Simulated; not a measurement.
A 32-atom cell of (Al,Ti)N started in the rock salt structure, site fractions Al 0.250, Ti 0.750, short-range order -0.06 in the first shell of the mixed sites (0 is random, a negative value favours unlike neighbours), space group P1 at the end. The mixed sublattice has 16 sites.

The mixing enthalpy is taken against the end members in the rock salt type (which need not be the stable form of AlN), relaxed in the same cell and mesh.

Calculation: PBE (plane waves to 420 eV, PAW). Scalar-relativistic, without spin–orbit coupling; the runs are not spin-polarised. Its k-point mesh 4×4×4, Fermi–Dirac width 0.05 eV.

| cell | energy at zero smearing (eV) |
|---|---|
| AlN | -14782.668 |
| TiN | -46193.653 |
| AlTi3N4 | -38339.011 |

Question: Work out the mixing enthalpy per mixed site and the interaction parameter Ω of a regular solution.

Answer: With x = 12/16 of the second end member, ΔH = [-38339.011 − 4/16 × (-14782.668) − 12/16 × (-46193.653)] / 16 = 118 meV against the separate end members. Ω = ΔH / x(1 − x) = 632 meV.
